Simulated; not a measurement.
**S on the Si site + S on the Si site + S on the Si site + S on the Si site in silicon**

Level of theory: PBE, PAW (plane waves to 420 eV). Cell: 216 sites, 3×3×3 repeats of a cell of 8 atoms; final energies on a 2×2×2 shifted mesh. Site at the start: a built cluster, 3.9 Å across. Energies of charged states are corrected for periodic images (point charge plus alignment at distant sites). Dielectric constants: PBE linear response of the host. Host gap at this level: 0.61 eV. Finite-size and sampling errors can reach tenths of an eV here. Levels are measured in PBE's own, too narrow, gap. Spin–orbit coupling is left out. Each state is the lowest found from its start.

Formation energies E_f are given with the Fermi level at the valence-band maximum. Chemical conditions: impurity bounded by its compound with the host (Δμ(Si) = 0.00 eV, Δμ(S) = -1.03 eV, bounded by SiS2 (Ibam); only phases computed here count, gases as isolated molecules at 0 K). Reference phases: S: S8 molecule in a box, Si: silicon.

In at least one state atoms left their starting sites on relaxation (a large move, or an atom on the emptied site), so the name describes the start.

The name describes the start; the neighbours show where the atoms ended.

Charges with a result: +1, 0, −1. Others weren't obtained, and one of them could lie lower, also by skipping a charge.

```csv
charge,moment (μB),point group,largest move off a lattice site (Å),neighbours of the last S atom of the defect at the end (Å),image correction with alignment (eV),"E_f, impurity bounded by its compound with the host (eV)",above the lowest spin state (eV)
+1,1.0,near C3v,1.02,"Si 2.21, Si 2.26, Si 2.50, Si 2.51",0.10,8.43,0.00
0,not spin-polarised,C3v,0.67,"Si 2.21, Si 2.26, Si 2.50, Si 2.50",0.00,8.73,0.00
0,0.0,C3v,0.67,"Si 2.21, Si 2.25, Si 2.49, Si 2.51",0.00,8.73,0.00
−1†,quenched,–,1.61,"Si 2.17, Si 2.34, Si 2.34, S 3.16",0.06,–,0.00
```

† Not settled in this cell, so no level is given: charge −1: a level filled in part, carriers not clearly localised.

Point groups are those of the whole cell at tolerances of 0.03 and 0.1 Å ("near" where only the looser one holds); none is given for unsettled states.

Starting moments that weren't kept: charge 0 began with 2 μB and ended with 0.0; charge −1 began with 1 μB and ended with 0.0.

Transition levels above the valence-band maximum: ε(+1/0) = 0.30 eV. With a charge missing or unsettled, these needn't be thermodynamic levels.

Flagged in the runs: a strain field that reaches the edge of the cell.

All states together cost about 18 core-hours (a rough figure).
